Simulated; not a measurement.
zinc blende AlN, (001) cell, strained to AlN +1.0% (AlN held in this type, which need not be the stable form; held in plane at the lattice of AlN strained by +1 %): strain +1.00 and +1.00 % in plane, -1.08 % along the normal after relaxing.

```
CELL_PARAMETERS angstrom
      3.14460     0.00000     0.00000
      0.00000     3.14460     0.00000
      0.00000     0.00000     4.35560
ATOMIC_POSITIONS crystal
  Al 0.00000 0.00000 0.00000
  N  0.50000 0.00000 0.25000
  Al 0.50000 0.50000 0.50000
  N  0.00000 0.50000 0.75000
```

Methods: PBE (plane waves to 420 eV, PAW); r2SCAN (plane waves to 500 eV, PAW); PBE with spin-orbit coupling (plane waves to 420 eV, PAW); HSE06 (plane waves to 420 eV, PAW); HSE06 with spin-orbit coupling (plane waves to 420 eV, PAW). Geometries and values that name no level are of the first. Values not marked SOC have no spin–orbit coupling; PBE gaps are too small against experiment. Its k-point mesh 10×10×7, Fermi–Dirac width 0.01 eV. HSE06 ran on meshes of its own (6×6×5, 5×5×4); its edges and gaps are taken over the mesh and over extra points off it, mostly where PBE has its edges.

All levels ran on one geometry.

| level | mesh | gap (eV) | valence edge over the mean potential (eV) | conduction edge (eV) |
|---|---|---|---|---|
| PBE | 10×10×7 | 3.20 | 3.43 | 6.62 |
| r2SCAN | 10×10×7 | 3.80 | 3.17 | 6.96 |
| HSE06 | 6×6×5 | (withheld) | (withheld) | (withheld) |
| PBE+SOC | 10×10×7 | 3.19 | 3.43 | 6.62 |
| HSE06+SOC | 5×5×4 | (withheld) | (withheld) | (withheld) |

Problem. Some entries are withheld; supply them.

Solution. 
- HSE06, gap (eV): 4.41
- HSE06, valence edge over the mean potential (eV): 2.50
- HSE06, conduction edge (eV): 6.91
- HSE06+SOC, gap (eV): 4.40
- HSE06+SOC, valence edge over the mean potential (eV): 2.50
- HSE06+SOC, conduction edge (eV): 6.91
